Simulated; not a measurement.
(Si,Sn): Sn₇Si

A 32-atom cell of (Si,Sn) set up in the diamond structure and relaxed first with the learned potential CHGNet, then with PBE, site fractions Si 0.125, Sn 0.875, short-range order 0.00 among the nearest mixed sites (0 is random, a negative value favours unlike neighbours), space group P1 at the end, its cell sheared by up to 8° against the end member's.

These are PBE (plane waves to 420 eV, PAW) values and carry that method's errors. Scalar-relativistic, without spin–orbit coupling. Its k-point mesh 3×3×3, Fermi–Dirac width 0.01 eV.

The cell left the diamond network for a denser one with more than four neighbours per atom on average, so the values below are not those of a diamond-type alloy, and the collapse may stem from the first relaxation.

volume per atom: 27.66 Å³
Sn–Sn bonds: 3.210 Å on average, from 3.029 to 3.382 (72)
Si–Sn bonds: 2.864 Å on average, from 2.789 to 2.971 (23)
Si–Si bonds: 2.426 Å on average, from 2.426 to 2.426 (1)
check of the structure type: not passed: over a tenth of the atoms count other neighbours than the ideal type within 1.2 times their shortest bond (scaled by covalent radii), so no mixing enthalpy is given
PBE gap over the mesh and listed points off it: closed or nearly so

```xyz
32
Lattice="-5.8139 5.6624 5.6937 6.5779 -5.3340 6.0051 6.5488 5.9453 -5.3579" Properties=species:S:1:pos:R:3 pbc="T T T"
Sn     4.9574     2.3049    -3.2885
Sn     5.8078    -0.3944    -1.1296
Sn     6.8979    -3.1703     2.5456
Sn     3.2595     6.3705    -1.6266
Sn    -0.7354    -1.4743    -0.7187
Sn     3.1827     4.0234     0.7350
Sn     3.5274     1.0831     1.8720
Sn     7.5937     3.8890     2.4245
Sn     3.5306    -3.7761     6.7845
Si    -0.0602     4.9981    -0.6295
Sn     0.9957     2.1425     3.5214
Sn     2.8449     7.4202     4.0807
Sn     1.4593    -0.6339     4.9870
Sn     3.6231     4.6773     7.2335
Sn    -2.9777     6.8178     4.4109
Sn    -3.6570     3.7111     7.1704
Sn     4.2874    -1.5174     4.1643
Sn     6.8344     0.8391     1.9717
Si     1.7781     3.8901    -1.7604
Sn    -1.2392     2.0094     5.5741
Sn     0.2417     1.6729     0.4851
Sn     5.2359     5.7898     2.3923
Sn     5.3711     2.0678     4.4911
Sn    -3.5142     3.7780     4.0162
Sn    -1.2316     4.1802     1.7892
Sn     1.5233     6.7089     1.0149
Sn     3.0426     4.2672     4.2190
Si     4.9928    -4.2454     4.3063
Sn     3.3499     1.0946     6.7618
Sn     5.9180     5.3117    -2.8770
Sn     5.8871     2.8351    -0.2850
Si     5.0264    -1.3873     1.4540
```
